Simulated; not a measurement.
**The (115) surface of silicon, 2 pairs of surface atoms bonded, H on a one-bond Si at depth 0.8 Å, Cl on the other 5 dangling bonds (bottom of the slab: built like the top, H on every dangling bond, free)**

Method: PBE (plane waves to 420 eV, PAW).

Set-up: 60 atoms, 15.8 Å thick at the start with caps and adatoms; mesh 4x3x1; 0.025 eV smearing; dipole correction on; 8 atoms held, the rest relaxed from a built start (silicon on bulk sites, but the bonded pairs already drawn together; the energy released is for the whole cell from there); no symmetry held; no spin, no spin-orbit, no U. In PBE it is, or lies within 0.01 eV a 1x1 cell of, the lowest of the 3 structures of its composition computed so far; larger cells were not tried.

```json
{
 "gap_of_the_slab_on_its_k_mesh": "1.18 eV",
 "highest_filled_level_below_the_top_vacuum_level": "5.96 eV",
 "energy_released_by_relaxation": "2.05 eV",
 "cost": "around 30 core-minutes (rough)"
}
```
